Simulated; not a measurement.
Cd: uniaxial strain ε_zz = +2.00 %

Start from Cd in the hcp (Mg type) structure (space group P6_3/mmc, No. 194; a = 3.029 Å, c = 5.759 Å; relaxed with 0.1 eV smearing). Axes: x lies along a and z along c of the hexagonal cell.

Now apply this change: the cell is stretched by 2.00 % along z with no lateral relaxation; the atoms relax in the strained cell.

Method: Kohn–Sham DFT with the PBE functional, run with PAW and 420 eV plane waves, no SOC. k-mesh 22×22×10 (Γ-centred); smearing 0.1 eV (Fermi–Dirac).

Volume per atom: 23.34 Å³ (base 22.89 Å³)
Space group: P6_3/mmc (No. 194) (base P6_3/mmc (No. 194))
Shortest interatomic distance: 3.029 Å (base 3.029 Å)
Energy relative to the base (free energy F): +1.0 meV/atom
Band gap: zero (base zero)
Stress (xx, yy, zz, yz, xz, xy; compression positive): (-0.5, -0.5, -0.7, 0.0, 0.0, 0.0) GPa

Final structure:

```
Cd
1.0
    3.02943     0.00000     0.00000
   -1.51472     2.62357     0.00000
    0.00000     0.00000     5.87409
Cd
2
Direct
  0.66667   0.33333   0.75000
  0.33333   0.66667   0.25000
```

Cost of the whole job for the changed cell (relaxation, final SCF and bands): roughly 27 core-seconds.

Stability against distortions was not tested.
